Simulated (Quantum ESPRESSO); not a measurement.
Checking a run of Quantum ESPRESSO on BeO (P6_3mc, 4 atoms in the cell). The aim is a self-consistent single point with DFT, revPBE, plane waves, PSlibrary PAW (PBE) pseudopotentials.

Cell that was meant: a = 2.7430 Å, b = 2.7430 Å, c = 4.4552 Å, α = 90.00°, β = 90.00°, γ = 120.00°.

Part of the input:

```fortran
    ibrav = 0
    nat = 4
    ntyp = 2
    ecutwfc = 28
    ecutrho = 168
    occupations = 'fixed'
    nbnd = 12
    input_dft = 'revpbe'
```

Log, with long lists cut:

```
     file Be.pbe-n-kjpaw_psl.1.0.0.UPF: wavefunction(s)  2S 2P renormalized
   [... lines left out ...]
        k(    1) = (   0.0000000   0.0000000   0.0000000), wk =   0.0049383
        k(    2) = (   0.0000000   0.0000000   0.1231384), wk =   0.0098765
        k(    3) = (   0.0000000   0.0000000   0.2462767), wk =   0.0098765
   [... 33 lines left out ...]

     Dense  grid:     7235 G-vectors     FFT dimensions: (  24,  24,  36)

     Smooth grid:     3947 G-vectors     FFT dimensions: (  18,  18,  30)

     Initial potential from superposition of free atoms

     starting charge      15.9997, renormalised to      16.0000
     Self-consistent Calculation

     iteration #  1     ecut=    28.00 Ry     beta= 0.70

     total energy              =     -97.39180779 Ry
     estimated scf accuracy    <       0.41174419 Ry

     iteration #  2     ecut=    28.00 Ry     beta= 0.70

     total energy              =     -97.52649597 Ry
     estimated scf accuracy    <       0.18837024 Ry

     iteration #  3     ecut=    28.00 Ry     beta= 0.70

     total energy              =     -97.56254081 Ry
     estimated scf accuracy    <       0.00455157 Ry

   [... 8 blocks of this kind left out ...]

     iteration # 12     ecut=    28.00 Ry     beta= 0.70

     total energy              =     -97.56577974 Ry
     estimated scf accuracy    <       0.00000002 Ry

     iteration # 13     ecut=    28.00 Ry     beta= 0.70
     End of self-consistent calculation

     highest occupied, lowest unoccupied level (ev):     5.4184   12.5474

!    total energy              =     -97.56577974 Ry
     estimated scf accuracy    <          3.9E-09 Ry

     convergence has been achieved in  13 iterations

     Forces acting on atoms (cartesian axes, Ry/au):

     atom    1 type  1   force =     0.00000000   -0.00000000   -0.00157710
     atom    2 type  1   force =     0.00000000    0.00000000   -0.00157710
     atom    3 type  2   force =     0.00000000   -0.00000000    0.00157710
     atom    4 type  2   force =     0.00000000    0.00000000    0.00157710

     Total force =     0.003154     Total SCF correction =     0.000001

          total   stress  (Ry/bohr**3)                   (kbar)     P=     -744.24
  -0.00506247   0.00000000  -0.00000000         -744.71        0.00       -0.00
   0.00000000  -0.00506247  -0.00000000            0.00     -744.71       -0.00
   0.00000000   0.00000000  -0.00505288            0.00        0.00     -743.30

   JOB DONE.
```

### Question
Is anything amiss in this input, and did it matter?

### Answer
The run is not sound. The fault is an energy in the wrong unit. A bare number is read in the key's own unit, and eV, Ry (13.6 eV) and Ha (27.2 eV) lie far apart, so the setting ends up far from the one that was meant. To fix it, convert the value to the unit that the key expects. The run converged in 13 iterations without an error; against the sound input the free energy goes up by 683 meV/atom, the pressure goes from -4.43 to -74.42 GPa, the largest force goes from 0.030 to 0.041 eV/Å and the gap on the mesh goes from 7.183 to 7.129 eV.

The sound input it was made from differs as follows (other fixes are possible):
```diff
-    ecutwfc = 28
-    ecutrho = 168
+    ecutwfc = 55
+    ecutrho = 330
```

With that input, the run converged in 12 iterations: free energy E − TS -1330.1840 eV; top of the valence band (on the code's own zero) 5.46 eV; gap on the k-point mesh 7.18 eV; pressure -4.43 GPa; largest force (vector length) 0.030 eV/Å (DFT, revPBE, plane waves, PSlibrary PAW (PBE) pseudopotentials).

On the sound input: the starting cell comes from a database of computed structures (which also holds hypothetical and non-ambient phases and stackings), without a prior relaxation at this level. Its lattice was rescaled by a random factor within 2.5 % of one. With a pressure of about -4 GPa the cell is away from its equilibrium volume at this level.
